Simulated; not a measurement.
The starting structures come from a database of crystals and need not be the phases stable at ambient conditions.

Evanescent states of BaGaSiH (P3m1, not sure to be the ambient phase, 4 atoms a cell, 20.9 Å³ an atom) along the normal of (100)

Level of theory: r2SCAN (plane waves, PAW).

The gap is the functional's own, uncorrected, and κ follows it; spin-orbit coupling is left out. Mid-gap values are interpolated between the computed energies.

Energies count from the valence-band top; κ is the least over a 8×6 mesh across the current.

```json
[
 {"E (eV)": "0.09", "κ (1/Å)": "0.054", "where": "off Γ"},
 {"E (eV)": "0.15", "κ (1/Å)": "0.076", "where": "off Γ"},
 {"E (eV)": "0.21", "κ (1/Å)": "0.082", "where": "off Γ"},
 {"E (eV)": "0.27", "κ (1/Å)": "0.075", "where": "off Γ"},
 {"E (eV)": "0.33", "κ (1/Å)": "0.075", "where": "off Γ"},
 {"E (eV)": "0.39", "κ (1/Å)": "0.076", "where": "off Γ"},
 {"E (eV)": "0.45", "κ (1/Å)": "0.077", "where": "off Γ"},
 {"E (eV)": "0.51", "κ (1/Å)": "0.077", "where": "off Γ"},
 {"E (eV)": "0.57", "κ (1/Å)": "0.077", "where": "off Γ"},
 {"E (eV)": "0.63", "κ (1/Å)": "0.077", "where": "off Γ"},
 {"E (eV)": "0.69", "κ (1/Å)": "0.076", "where": "off Γ"},
 {"E (eV)": "0.75", "κ (1/Å)": "0.059", "where": "off Γ"},
 {"E (eV)": "0.81", "κ (1/Å)": "0.013", "where": "off Γ"}
]
```

**Question.** How thick must the barrier be to attenuate the transmission by 10^8 when the electrodes' Fermi level lies at 0.57 eV, and what attenuation does that film give at 0.39 eV?

**Answer.** d = 8 ln 10 / (2 × 0.077) = 119.6 Å. At 0.39 eV it gives 8 × 0.076/0.077 = 7.9 decades.
